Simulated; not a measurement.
Start from MoS2 in the 3R-MoS2 type structure (space group R3m, No. 160; layered, stacked along the Cartesian z axis).

```xyz
3
Lattice="1.5766 0.9103 5.9979 -1.5766 0.9103 5.9979 0.0000 -1.8205 5.9979" Properties=species:S:1:pos:R:3 pbc="T T T"
Mo     0.0000     0.0000     0.0003
S      0.0000     0.0000    13.5588
S      0.0000     0.0000    10.4319
```

Cartesian axes are those of the cell as printed.

The change: uniaxial strain ε_yy = +2.02 %, all other strain components held at zero, atoms relaxed at fixed cell.

All numbers come from Kohn–Sham DFT with the PBE-D3(BJ) functional, run with PAW and 420 eV plane waves, no SOC, earlier PAW set.

Task: Give the band edges at the high-symmetry points of the new zone, measured from its valence-band maximum.

Result: 
```json
[
 {"point": "Γ", "valence edge (eV)": "-1.07", "conduction edge (eV)": "1.77"},
 {"point": "C", "valence edge (eV)": "-0.87", "conduction edge (eV)": "0.79"},
 {"point": "C₂", "valence edge (eV)": "-0.87", "conduction edge (eV)": "0.79"},
 {"point": "Y₂", "valence edge (eV)": "-1.46", "conduction edge (eV)": "1.34"},
 {"point": "M₂", "valence edge (eV)": "-1.63", "conduction edge (eV)": "1.41"},
 {"point": "D", "valence edge (eV)": "-0.90", "conduction edge (eV)": "0.87"},
 {"point": "D₂", "valence edge (eV)": "-0.90", "conduction edge (eV)": "0.87"},
 {"point": "A", "valence edge (eV)": "0.00", "conduction edge (eV)": "1.89"},
 {"point": "L₂", "valence edge (eV)": "-1.38", "conduction edge (eV)": "1.34"},
 {"point": "V₂", "valence edge (eV)": "-1.54", "conduction edge (eV)": "1.40"}
]
```

The gap is 0.76 eV, indirect, A → Γ–C (56 % along).

Whether these cells are dynamically stable was not tested. Labels are those of the standard path for the cell's own space group.
